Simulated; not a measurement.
```yaml
crystal:
  lattice:
    - [17.00000, 0.00000, 0.00000]
    - [0.00000, 18.00000, 0.00000]
    - [0.00000, 0.00000, 5.31254]
  atoms:
    - { symbol: Ga, position: [0.40151, 0.44630, 0.99950] }
    - { symbol: N, position: [0.40969, 0.45076, 0.37295] }
    - { symbol: Ga, position: [0.40151, 0.55370, 0.49950] }
    - { symbol: N, position: [0.40969, 0.54924, 0.87295] }
    - { symbol: Ga, position: [0.50000, 0.39259, 0.49951] }
    - { symbol: N, position: [0.50000, 0.40151, 0.87295] }
    - { symbol: Ga, position: [0.50000, 0.60741, 0.99951] }
    - { symbol: N, position: [0.50000, 0.59849, 0.37295] }
    - { symbol: Ga, position: [0.59849, 0.44630, 0.99950] }
    - { symbol: N, position: [0.59031, 0.45076, 0.37295] }
    - { symbol: Ga, position: [0.59849, 0.55370, 0.49950] }
    - { symbol: N, position: [0.59031, 0.54924, 0.87295] }
    - { symbol: H, position: [0.32504, 0.40460, 0.91248] }
    - { symbol: H, position: [0.36016, 0.42375, 0.43495] }
    - { symbol: H, position: [0.32504, 0.59540, 0.41248] }
    - { symbol: H, position: [0.36016, 0.57625, 0.93495] }
    - { symbol: H, position: [0.50000, 0.30919, 0.41248] }
    - { symbol: H, position: [0.50000, 0.34749, 0.93495] }
    - { symbol: H, position: [0.50000, 0.69081, 0.91248] }
    - { symbol: H, position: [0.50000, 0.65251, 0.43495] }
    - { symbol: H, position: [0.67496, 0.40460, 0.91248] }
    - { symbol: H, position: [0.63984, 0.42375, 0.43495] }
    - { symbol: H, position: [0.67496, 0.59540, 0.41248] }
    - { symbol: H, position: [0.63984, 0.57625, 0.93495] }
```

Level of theory: PBE (plane waves to 420 eV, PAW). Mesh 1×1×6. No spin polarisation. Periodic along z alone, with about 11 Å of vacuum beside it. An idealised model, cut from the bulk lattice. Symmetry and one short period hold its shape; lower forms weren't sought.

**Question.** Tabulate the two highest filled and two lowest empty levels along the axis, from the valence top.

**Answer.** 
```json
[
 {"k (2π/c)": "0.000", "v2 (eV)": "0.00", "v1 (eV)": "0.00", "c1 (eV)": "–", "c2 (eV)": "–"},
 {"k (2π/c)": "0.042", "v2 (eV)": "0.00", "v1 (eV)": "0.00", "c1 (eV)": "–", "c2 (eV)": "–"},
 {"k (2π/c)": "0.083", "v2 (eV)": "-0.01", "v1 (eV)": "-0.01", "c1 (eV)": "–", "c2 (eV)": "–"},
 {"k (2π/c)": "0.125", "v2 (eV)": "-0.03", "v1 (eV)": "-0.03", "c1 (eV)": "–", "c2 (eV)": "–"},
 {"k (2π/c)": "0.167", "v2 (eV)": "-0.06", "v1 (eV)": "-0.06", "c1 (eV)": "–", "c2 (eV)": "–"},
 {"k (2π/c)": "0.208", "v2 (eV)": "-0.09", "v1 (eV)": "-0.09", "c1 (eV)": "–", "c2 (eV)": "–"},
 {"k (2π/c)": "0.250", "v2 (eV)": "-0.13", "v1 (eV)": "-0.13", "c1 (eV)": "–", "c2 (eV)": "–"},
 {"k (2π/c)": "0.292", "v2 (eV)": "-0.17", "v1 (eV)": "-0.17", "c1 (eV)": "5.34", "c2 (eV)": "–"},
 {"k (2π/c)": "0.333", "v2 (eV)": "-0.22", "v1 (eV)": "-0.22", "c1 (eV)": "5.25", "c2 (eV)": "5.25"},
 {"k (2π/c)": "0.375", "v2 (eV)": "-0.28", "v1 (eV)": "-0.28", "c1 (eV)": "5.18", "c2 (eV)": "5.18"},
 {"k (2π/c)": "0.417", "v2 (eV)": "-0.35", "v1 (eV)": "-0.35", "c1 (eV)": "5.15", "c2 (eV)": "5.15"},
 {"k (2π/c)": "0.458", "v2 (eV)": "-0.41", "v1 (eV)": "-0.41", "c1 (eV)": "5.16", "c2 (eV)": "5.16"},
 {"k (2π/c)": "0.500", "v2 (eV)": "-0.47", "v1 (eV)": "-0.47", "c1 (eV)": "5.20", "c2 (eV)": "5.20"}
]
```
A dash stands for levels within 1 eV of the vacuum level or above it.
